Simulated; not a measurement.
# W on the 1x1 (110) surface of bcc W, one in a 2x2 cell, started at the site 'bridge W-W (span 2.8 Å)'

These are PBE (plane waves to 420 eV, PAW) values and carry that method's errors.

Slab: 17 atoms, 6.6 Å thick at the start under the adsorbate (thin: gaps and levels are the slab's own); k 6x6x1, smearing 0.1 eV, dipole-corrected; 8 atoms held, the rest relaxed; held to the start's symmetry, so lower structures may exist; spin-polarised, no spin-orbit, no U, no dispersion correction. The starting moment vanished. At the end it is bonded to 4 W. In PBE this state lies 0.99 eV over the lowest of the starts that converged ('bridge W-W (span 3.2 Å)').

* **adsorption energy against an atom of bcc W**: 53.9 kcal/mol
* **work function of the top face**: 3.50 eV
* **change of the work function**: -1.32 eV
* **change of the step from the bottom to the top vacuum level, against the clean slab**: -1.28 eV
* **energy released by relaxation**: 3.74 eV
* **height of the binding atom over the mean of the host atoms within 0.3 Å of the top one**: 1.894 Å
* **magnetic moment of the cell**: 0.00 μB
* **nearest host atoms of the binding atom**: W at 2.41 Å, W at 2.41 Å, W at 3.19 Å
* **largest move of a host atom**: 0.11 Å
* **cost**: very roughly 40 core-minutes

A negative adsorption energy means that the adsorbate is more stable on the surface than in its reference.
